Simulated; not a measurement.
The parent structure is MgS in the rock salt structure (space group Fm-3m, No. 225; a = 5.230 Å). Axes: x, y, z lie along the cube axes.

All numbers come from PBE (PAW; 420 eV plane waves; no spin-orbit coupling), earlier PAW set.

For the base:

| Quantity | Result |
|---|---|
| Electron mass | 0.52 mₑ along k, 0.29 mₑ across (at X) |
| Valley order | X along ⟨100⟩ 2.76 eV; Γ 3.60 eV |

Modification: compressive biaxial strain of 2.36 % in the plane normal to [001], as in epitaxy on a mismatched substrate; the out-of-plane cell vector and the atoms relax.

### Question
Predict the new electron mass, ratio −ε⊥/ε∥, valley order and hole mass.

### Answer
The electron mass changes from 0.52 mₑ along k, 0.29 mₑ across (at X) to 0.51 mₑ along k, 0.30 mₑ across (at X); the ratio −ε⊥/ε∥ amounts to 0.63; the valley order (the lowest conduction-band minima on the path, energy above the VBM, named in the base's zone) becomes X along [100] 2.67 eV; X along [001] 2.89 eV; Γ 3.76 eV (base: X along ⟨100⟩ 2.76 eV; Γ 3.60 eV); the hole mass comes out as 0.24 mₑ out of plane, 0.98 mₑ in plane (at Γ).

The levels and masses belong to the bands next to the band gap. Masses are band curvatures over ±0.01 Å⁻¹ around the edge. Along k means along the line from Γ to the band edge. Whether these cells are dynamically stable was not tested.
